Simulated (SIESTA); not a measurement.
SIESTA run on CsCl (Pm-3m, 2 atoms in the cell): self-consistent single point.

Computed with GGA PBE with spin-orbit coupling, numerical atomic orbitals DZP, PseudoDojo PBE fully relativistic norm-conserving potentials (rewritten from UPF to PSML) run with SIESTA.

```xyz
2
Lattice="4.1159 0.0000 0.0000 0.0000 4.1159 0.0000 0.0000 0.0000 4.1159" Properties=species:S:1:pos:R:3 pbc="T T T"
Cs     0.0000     0.0000     0.0000
Cl     2.0580     2.0580     2.0580
```

Reference input (self-consistent single point, DFT, GGA PBE, numerical atomic orbitals DZP, PseudoDojo PBE standard norm-conserving potentials (rewritten from UPF to PSML)): XC.functional = GGA; XC.authors = PBE; potentials = PseudoDojo PBE standard; PAO.BasisSize = DZP; PAO.EnergyShift = 0.01 Ry; MeshCutoff = 400 Ry; kgrid.MonkhorstPack = 4 4 4; OccupationFunction = FD; ElectronicTemperature = 0.01 eV; MaxSCFIterations = 150; SCF.Mixer.Method = Pulay; SCF.Mixer.Weight = 0.2. This run's input differs from it in these lines:

```diff
@@ -1,2 +1,2 @@
-# files in the folder: Cs.psml Cl.psml (PseudoDojo PBE standard)
+# files in the folder: Cs.psml Cl.psml (PseudoDojo PBE fully relativistic)
 SystemName  CsCl
@@ -34,2 +34,7 @@
 ElectronicTemperature        0.01 eV
+Spin                         spin-orbit
+%block DM.InitSpin
+  1 0.00 0.00 0.00
+  2 0.00 0.00 0.00
+%endblock DM.InitSpin
```

Log, with long lists cut:

```
        iscf     Eharris(eV)        E_KS(eV)     FreeEng(eV)     dDmax    Ef(eV) dHmax(eV)
   scf:    1    -1084.190983    -1084.383996    -1084.383996  0.163239 -5.294110  2.960412
     spin moment: {S} , |S| = {    0.00000    0.00000    0.00000 }     0.00000
   scf:    2    -1084.794579    -1084.595718    -1084.595718  0.025542 -5.806669  1.783527
     spin moment: {S} , |S| = {   -0.00000   -0.00000    0.00000 }     0.00000
   scf:    3    -1084.829607    -1084.735162    -1084.735162  0.051431 -2.767689  0.388438
     spin moment: {S} , |S| = {    0.00000   -0.00000    0.00000 }     0.00000
   [... lines left out ...]
     spin moment: {S} , |S| = {    0.00000    0.00000    0.00000 }     0.00000
   scf:    7    -1084.740419    -1084.740437    -1084.740437  0.000129 -3.076854  0.007750
     spin moment: {S} , |S| = {   -0.00000   -0.00000    0.00000 }     0.00000
   scf:    8    -1084.740443    -1084.740439    -1084.740439  0.000306 -3.075450  0.000226
     spin moment: {S} , |S| = {    0.00000    0.00000   -0.00000 }     0.00000
mix: Pulay -- inversion failed, > SVD [rank/size] 4 / 7
   scf:    9    -1084.740439    -1084.740439    -1084.740439  0.000001 -3.075453  0.000194
     spin moment: {S} , |S| = {   -0.00000    0.00000    0.00000 }     0.00000
SCF Convergence by DM+H criterion
max |DM_out - DM_in|         :     0.0000012326
max |H_out - H_in|      (eV) :     0.0001941257
SCF cycle converged after 9 iterations

Using DM_out to compute the final energy and forces

siesta: E_KS(eV) =            -1084.7404

siesta: E_KS - E_eggbox =     -1084.7404

siesta: Atomic forces (eV/Ang):
     1    0.000000   -0.000000   -0.000000
     2   -0.000000   -0.000000    0.000000
   Tot    0.000000   -0.000000   -0.000000
   Max    0.000000
   Res    0.000000    sqrt( Sum f_i^2 / 3N )
   Max    0.000000    constrained

Stress tensor Voigt[x,y,z,yz,xz,xy] (kbar):      -13.26      -13.26      -13.26        0.00       -0.00       -0.00
(Free)E + p*V (eV/cell)    -1084.1634
Target enthalpy (eV/cell)    -1084.7404

siesta: Program's energy decomposition (eV):
siesta: Enl(+so)=       150.420999
   [... lines left out ...]
siesta: FreeEng =     -1084.740439
   [... lines left out ...]
siesta:    -0.008275   -0.000000   -0.000000
siesta:    -0.000000   -0.008275    0.000000
siesta:    -0.000000    0.000000   -0.008275

siesta: Cell volume =         69.727831 Ang**3

siesta: Pressure (static):
siesta:                Solid            Molecule  Units
siesta:           0.00009013          0.00009013  Ry/Bohr**3
siesta:           0.00827526          0.00827526  eV/Ang**3
siesta:          13.25842978         13.25842978  kBar
```

The run converged in 9 iterations. Against the reference run the pressure moves little (1.36 to 1.33 GPa) and the gap on the mesh goes from 4.931 to 4.873 eV.

The starting cell comes from a database of computed structures (which also holds hypothetical and non-ambient phases and stackings), without a prior relaxation at this level. Its lattice was rescaled by a random factor within 2.5 % of one. Values carry the incompleteness of an atom-centred basis. The basis of the alkali or alkaline-earth atoms may lack their empty d shell, which can raise the gap.
